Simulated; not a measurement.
**Effect of 3 layers on MoTe2**

Take MoTe2 in the 2H-MoS2 type structure (space group P6_3/mmc, No. 194; a = 3.4966 Å, c = 13.6958 Å; layered, stacked along the Cartesian z axis) as the base.

One thing is altered: a free-standing slab of 3 layers (9 atoms, 3 a layer) is cut normal to the stacking axis, with 15 Å of vacuum and the in-plane cell relaxed.

Computed with plane-wave PAW DFT at the PBE-D3(BJ) level (unnamed code 420 eV), no spin-orbit coupling. Γ-centred 11×11×1 mesh, Fermi–Dirac width 0.05 eV, for the changed cell.

The shortest interatomic distance stays essentially unchanged (2.716 Å against 2.717 Å) and the band gap goes up by 0.12 eV, from 0.60 eV to 0.72 eV. The gap character comes out as indirect, Γ → K–Γ (40 % along) and the smallest direct gap grows by 0.08 eV to 1.11 eV. The hole mass (in plane) amounts to 1.6 mₑ (at Γ) and the valence-band top at Γ (three highest levels, from the VBM) goes from 0.00, -0.18, -1.01 eV to 0.00, -0.07, -0.96 eV. The excess energy per area of both faces (slab less bulk energy over the cell's area: twice a surface energy) comes out as 0.63 J/m² and the thickness between the outermost nuclei is 17.34 Å. The in-plane lattice parameter a goes up by 0.002 Å to 3.499 Å.

Final structure:

```
CELL_PARAMETERS angstrom
      3.49904     0.00000     0.00000
      1.74952     3.03026     0.00000
      0.00000     0.00000    32.33004
ATOMIC_POSITIONS crystal
  Te 0.33333 0.33333 0.23187
  Mo 0.66667 0.66667 0.28806
  Te 0.33333 0.33333 0.34432
  Te 0.66667 0.66667 0.44382
  Mo 0.33333 0.33333 0.50000
  Te 0.66667 0.66667 0.55618
  Te 0.33333 0.33333 0.65568
  Mo 0.66667 0.66667 0.71194
  Te 0.33333 0.33333 0.76813
```

Slab and bulk use different k-meshes, which limits the precision of the excess energy. With Te present, leaving out spin-orbit coupling can change the band edges. Effective masses come from finite differences of ±0.01 Å⁻¹. Whether these cells are dynamically stable was not tested. The D3 term's C6 switches between coordination references near this geometry, which can add small steps to energies. Labels are those of the standard path for the cell's own space group.
